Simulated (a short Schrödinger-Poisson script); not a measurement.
Structure: MOS inversion layer, ZrO2 on p-type Si(110), at 400 K.

| layer | material | thickness (nm) | Na (cm⁻³) |
|---|---|---|---|
| 1 | ZrO2 | 7.8 | - |
| 2 | Si | 860 | 2.5e17 |

The device is made up for the run: typed textbook-type constants, with dimensions and the other settings drawn at random. ZrO2: permittivity 25, conduction-band edge (eV) 1.45, gap (eV) 5.7, electron mass (mₑ) 0.3. Si: permittivity 11.7, conduction-band edge (eV) 0, gap (eV) 1.124, Nv at 300 K (cm⁻³) 3.1e19.

Channel valleys (confinement mass, in-plane density-of-states mass, number): Δ4 0.315, 0.324, 4; Δ2 0.19, 0.417, 2. At the gate the conduction-band edge of layer 1 lies 2.05 eV − eVg above the Fermi level of the channel; the field vanishes at the back. Gaps are held at their typed values at every temperature. Mesh 0.03 nm at interfaces.

Solved with a short Schrödinger-Poisson script written for these runs: 1D Poisson equation in equilibrium, electrons classical, Fermi-Dirac, parabolic valleys, classical holes, full ionisation, no traps, pinning or gate leakage.

The same stack at other levels of the model or other numerical settings:

| run | sheet density of all electrons at Vg = 1.4 V (cm⁻²) | sheet density of all electrons at Vg = 0.8 V (cm⁻²) | capacitance at Vg = 1.4 V (μF/cm²) | centroid of the channel electrons at Vg = 1.4 V (nm) | rough cost against the base |
|---|---|---|---|---|---|
| base | 1.06e13 | 2.11e12 | 2.40 | 0.77 | about 1 |
| electrons treated as classical, Boltzmann | 1.11e13 | 2.15e12 | 2.58 | 0.61 | 0.2 |
| electrons treated as quantum, Hartree | 7.95e12 | 1.28e12 | 1.98 | 2.06 | 5 |
| mesh six times as coarse | 1.04e13 | 2.05e12 | 2.35 | 0.86 | 0.3 |

The classical rows ignore confinement, and Boltzmann statistics overrate the density once the band edge passes the Fermi level.
